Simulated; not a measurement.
Consider a 64-atom cell of (Ge,Sn) started in the hexagonal diamond (lonsdaleite) structure, site fractions Ge 0.750, Sn 0.250, short-range order 0.00 among the nearest mixed sites of the first mixed sublattice (0 is random, a negative value favours unlike neighbours), space group P1 at the end. Its start:

```yaml
crystal:
  lattice:
    - [2.10352, -10.92542, -6.97156]
    - [-2.10084, 10.93680, -6.98865]
    - [10.52525, 3.64103, 6.97509]
  atoms:
    - { symbol: Ge, position: [0.63095, 0.46109, 0.16661] }
    - { symbol: Ge, position: [0.38035, 0.57116, 0.03523] }
    - { symbol: Sn, position: [0.89916, 0.10438, 0.04943] }
    - { symbol: Sn, position: [0.38836, 0.10068, 0.53874] }
    - { symbol: Ge, position: [0.60992, 0.68718, 0.39173] }
    - { symbol: Ge, position: [0.15057, 0.24312, 0.41428] }
    - { symbol: Sn, position: [0.37042, 0.83849, 0.29229] }
    - { symbol: Ge, position: [0.89277, 0.34857, 0.29581] }
    - { symbol: Ge, position: [0.13112, 0.97059, 0.16312] }
    - { symbol: Sn, position: [0.63311, 0.21930, 0.91773] }
    - { symbol: Sn, position: [0.37912, 0.33977, 0.79229] }
    - { symbol: Ge, position: [0.63835, 0.96931, 0.68117] }
    - { symbol: Ge, position: [0.13499, 0.46801, 0.66328] }
    - { symbol: Ge, position: [0.89191, 0.57710, 0.53382] }
    - { symbol: Ge, position: [0.11865, 0.71121, 0.90830] }
    - { symbol: Sn, position: [0.87668, 0.83603, 0.80089] }
    - { symbol: Ge, position: [0.36258, 0.04323, 0.31870] }
    - { symbol: Ge, position: [0.13830, 0.16733, 0.21725] }
    - { symbol: Ge, position: [0.60478, 0.63744, 0.19622] }
    - { symbol: Ge, position: [0.10903, 0.64401, 0.71135] }
    - { symbol: Ge, position: [0.36879, 0.29739, 0.57974] }
    - { symbol: Sn, position: [0.85437, 0.76367, 0.57117] }
    - { symbol: Ge, position: [0.11657, 0.41480, 0.46081] }
    - { symbol: Sn, position: [0.62591, 0.90308, 0.46795] }
    - { symbol: Ge, position: [0.85303, 0.51729, 0.32355] }
    - { symbol: Sn, position: [0.36213, 0.77002, 0.06871] }
    - { symbol: Ge, position: [0.12378, 0.90816, 0.96757] }
    - { symbol: Ge, position: [0.35574, 0.53450, 0.83011] }
    - { symbol: Ge, position: [0.87417, 0.04516, 0.83024] }
    - { symbol: Ge, position: [0.62779, 0.15935, 0.70774] }
    - { symbol: Ge, position: [0.87774, 0.29923, 0.09438] }
    - { symbol: Ge, position: [0.62660, 0.42406, 0.96973] }
    - { symbol: Ge, position: [0.54611, 0.22248, 0.32126] }
    - { symbol: Ge, position: [0.30321, 0.34617, 0.20620] }
    - { symbol: Ge, position: [0.78613, 0.81527, 0.19654] }
    - { symbol: Sn, position: [0.30921, 0.83310, 0.71921] }
    - { symbol: Ge, position: [0.54815, 0.47537, 0.57712] }
    - { symbol: Sn, position: [0.06685, 0.98569, 0.59856] }
    - { symbol: Ge, position: [0.30267, 0.58677, 0.46149] }
    - { symbol: Sn, position: [0.80826, 0.11804, 0.46055] }
    - { symbol: Sn, position: [0.03829, 0.70983, 0.31935] }
    - { symbol: Ge, position: [0.55010, 0.98394, 0.08728] }
    - { symbol: Ge, position: [0.30062, 0.09661, 0.97728] }
    - { symbol: Ge, position: [0.53668, 0.70019, 0.81934] }
    - { symbol: Ge, position: [0.05785, 0.23297, 0.84435] }
    - { symbol: Ge, position: [0.82093, 0.35088, 0.73137] }
    - { symbol: Ge, position: [0.05437, 0.46860, 0.08003] }
    - { symbol: Ge, position: [0.80486, 0.59263, 0.95737] }
    - { symbol: Ge, position: [0.44726, 0.28925, 0.16694] }
    - { symbol: Ge, position: [0.19914, 0.40837, 0.04755] }
    - { symbol: Sn, position: [0.68446, 0.89775, 0.03339] }
    - { symbol: Ge, position: [0.20509, 0.90084, 0.54300] }
    - { symbol: Ge, position: [0.43426, 0.52196, 0.40861] }
    - { symbol: Sn, position: [0.95475, 0.03805, 0.39683] }
    - { symbol: Ge, position: [0.19157, 0.63407, 0.29259] }
    - { symbol: Ge, position: [0.69566, 0.17540, 0.28088] }
    - { symbol: Ge, position: [0.94526, 0.78510, 0.15028] }
    - { symbol: Ge, position: [0.43511, 0.03786, 0.92189] }
    - { symbol: Ge, position: [0.20350, 0.16692, 0.82451] }
    - { symbol: Ge, position: [0.45629, 0.77318, 0.66081] }
    - { symbol: Ge, position: [0.96942, 0.30261, 0.68770] }
    - { symbol: Sn, position: [0.70006, 0.40063, 0.54891] }
    - { symbol: Ge, position: [0.95360, 0.53755, 0.92723] }
    - { symbol: Ge, position: [0.68258, 0.63719, 0.79166] }
```

Level of theory: PBE (plane waves to 420 eV, PAW). Scalar-relativistic, without spin–orbit coupling. Its k-point mesh 3×3×2, Fermi–Dirac width 0.01 eV.

**Question.** Predict the alloy's volume and bond lengths.

**Answer.** The volume per atom is 26.79 Å³. The Ge–Ge bonds (within 1.22 times the sum of covalent radii) comes out as 2.526 Å on average, from 2.475 to 2.580 (72). The Ge–Sn bonds (within 1.22 times the sum of covalent radii) is 2.664 Å on average, from 2.629 to 2.700 (48). The Sn–Sn bonds (within 1.22 times the sum of covalent radii) comes out as 2.804 Å on average, from 2.779 to 2.825 (8).
